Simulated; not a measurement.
# Y: element substitutions

Start from Y in the hcp (Mg type) structure (space group P6_3/mmc, No. 194; a = 3.599 Å, c = 5.587 Å).

Each row replaces one element on all its sites; cell and atoms are relaxed.

Levels (PAW): PBEsol (420 eV, without spin-orbit coupling); r2SCAN (500 eV, no spin-orbit coupling).

Pressures by level, all at the geometries relaxed with PBEsol:

```json
[
 {"case": "base", "PBEsol": "0.0 GPa", "r2SCAN": "3.0 GPa"},
 {"case": "Y → Tl", "PBEsol": "-0.1 GPa", "r2SCAN": "1.8 GPa"},
 {"case": "Y → Rb", "PBEsol": "0.0 GPa", "r2SCAN": "0.3 GPa"},
 {"case": "Y → Nb", "PBEsol": "0.0 GPa", "r2SCAN": "5.0 GPa"}
]
```

Single points use the geometry relaxed with PBEsol. Their cutoffs differ, which shifts pressures a little. No phonon test of stability was made. For Rb and Nb in this form, whether it has been made was not checked. All final runs are without spin polarisation. This is not the structure that Rb has at room temperature and ambient pressure. This is not the structure that Nb has at room temperature and ambient pressure.
